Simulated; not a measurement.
Take MgSe in the rock salt structure (space group Fm-3m, No. 225) as the base.

```
CELL_PARAMETERS angstrom
      0.00000     2.69565     2.69565
      2.69565     0.00000     2.69565
      2.69565     2.69565     0.00000
ATOMIC_POSITIONS crystal
  Mg 0.00000 0.00000 0.00000
  Se 0.50000 0.50000 0.50000
```

Cartesian axes are those of the cell as printed.

All numbers come from LDA, PAW, 420 eV (no SOC).

Now apply this change: the cell is compressed by 1.00 % along z with no lateral relaxation, atoms relaxed at fixed cell.

**Question.** Predict the stress tensor and what it implies for the stiffness.

**Answer.** Stress of the strained cell less that of the base (GPa, compression positive):
```
   0.37    0.00    0.00
   0.00    0.37    0.00
   0.00    0.00    1.44
```

Then −Δσ_ii/ε with ε = -0.0100 gives relaxed-ion elastic constants: C33 ≈ 144 GPa, C13 ≈ 37 GPa and C23 ≈ 37 GPa.

Whether these cells are dynamically stable was not tested.
